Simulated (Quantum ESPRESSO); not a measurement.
Worked example: self-consistent single point of the (110) slab of Fe (cut from a parent of space group no. 229; 3 atoms in the cell) in Quantum ESPRESSO.

Method of the run: PBE, PSlibrary PAW (PBE) pseudopotentials (plane waves; Quantum ESPRESSO).

The change in words: vacuum of 6 angstrom (first run: 14 Å); tstress: true → default; tefield: default → true; dipfield: default → true; edir: default → 3; emaxpos: default → 0.97; eopreg: default → 0.05; and 1 further keys. Reference geometry:
```
Fe
1.0
    2.47804     0.00000     0.00000
   -3.30405     2.33631     0.00000
    0.00000     0.00000    18.04659
Fe
3
Direct
  0.00000   0.75000   0.38788
  0.00000   0.25000   0.50000
  0.00000   0.75000   0.61211
```
Moments meant for the start (each program seeds them in its own way; μB, in the order of the atoms Fe Fe Fe): 4.0 4.0 4.0.

Reference input (self-consistent single point, DFT, PBE, plane waves, PSlibrary PAW (PBE) pseudopotentials): ecutwfc = 55 Ry; ecutrho = 330 Ry; occupations = smearing; smearing = gaussian; degauss = 0.0073499 Ry; nspin = 2; potentials = {Fe: Fe.pbe-n-kjpaw_psl.1.0.0.UPF}; K_POINTS = automatic 10 10 1 0 0 0; conv_thr = 1e-10 Ry; mixing_beta = 0.3. This run's input differs from it in these lines:

```diff
@@ -6,3 +6,4 @@
     tprnfor = .true.,
-    tstress = .true.,
+    tefield = .true.,
+    dipfield = .true.,
 /
@@ -19,2 +20,6 @@
     starting_magnetization(1) = 0.500,
+    edir = 3,
+    emaxpos = 0.970,
+    eopreg = 0.05,
+    eamp = 0.0,
 /
@@ -27,5 +32,5 @@
 ATOMIC_POSITIONS {crystal}
-Fe    1.00000000    0.75000000    0.38788500
+Fe    1.00000000    0.75000000    0.29860900
 Fe    1.00000000    0.25000000    0.50000000
-Fe    1.00000000    0.75000000    0.61211500
+Fe    1.00000000    0.75000000    0.70139100
 K_POINTS {automatic}
@@ -35,3 +40,3 @@
   -3.30404913     2.33631481     0.00000000
-   0.00000000     0.00000000    18.04658900
+   0.00000000     0.00000000    10.04658700
```

Output (repeated stretches shortened):

```
     Self-consistent Calculation

     iteration #  1     ecut=    55.00 Ry     beta= 0.30

---- Real-time Memory Report at c_bands before calling an iterative solver
           179 MiB given to the printing process from OS
           112 MiB allocation reported by mallinfo(arena+hblkhd)
------------------

     Adding external electric field

     Computed dipole along edir(3) :
        Elec. dipole          0.0807 Ry au,          0.2051 Debye
        Ion. dipole           0.0729 Ry au,          0.1854 Debye
        Dipole               -0.2423 Ry au,         -0.6160 Debye
        Dipole field         -0.0078 Ry au,

   [... lines left out ...]

     Adding external electric field

     Computed dipole along edir(3) :
        Elec. dipole          0.0728 Ry au,          0.1851 Debye
        Ion. dipole           0.0729 Ry au,          0.1854 Debye
        Dipole                0.0037 Ry au,          0.0094 Debye
        Dipole field          0.0001 Ry au,

        Potential amp.       -0.0043 Ry
        Total length         18.0360 bohr

     Magnetic moment per site  (integrated on atomic sphere of radius R)
     atom   1 (R=0.412)  charge=  6.3791  magn=  2.4389
     atom   2 (R=0.412)  charge=  6.4568  magn=  2.1636
     atom   3 (R=0.412)  charge=  6.3791  magn=  2.4385
     End of self-consistent calculation

     the Fermi energy is     6.2083 ev

!    total energy              =    -425.14239760 Ry
     estimated scf accuracy    <          1.4E-11 Ry
     smearing contrib. (-TS)   =      -0.00088878 Ry
     internal energy E=F+TS    =    -425.14150882 Ry

     electric field correction =       0.00000044 Ry
      -> PAW hartree energy AE =     126.66374423 Ry
      -> PAW hartree energy PS =    -126.49402410 Ry
      -> PAW xc energy AE      =    -334.87395735 Ry
      -> PAW xc energy PS      =      91.92093483 Ry
      -> total E_H with PAW    =     115.88826933 Ry
      -> total E_XC with PAW   =    -335.33855023 Ry

     total magnetization       =     6.91 Bohr mag/cell
     absolute magnetization    =     7.35 Bohr mag/cell

     convergence has been achieved in  34 iterations

     Forces acting on atoms (cartesian axes, Ry/au):

     atom    1 type  1   force =    -0.00000072   -0.00000048    0.01759790
     atom    2 type  1   force =     0.00000137    0.00000109    0.00000173
     atom    3 type  1   force =    -0.00000064   -0.00000061   -0.01759962

     Total force =     0.024888     Total SCF correction =     0.000008

   JOB DONE.
```

The run converged in 34 iterations. Against the reference run the free energy drops by 5.6 meV/atom, the largest force moves little (0.447 to 0.453 eV/Å) and the size of the net moment stays at 2.30 μB/atom. The full log also holds: “c_bands:  3 eigenvalues not converged”. The full log also holds: “c_bands:  5 eigenvalues not converged”.

The starting cell has typed, rounded lattice constants, without a prior relaxation at this level. The slab is cut from that crystal, and its faces are unrelaxed. Its lattice was rescaled by up to half a per cent. The magnetic order is the one reached from the typed start; others were not searched systematically.

Cost on one core of a shared machine: roughly 4 min.
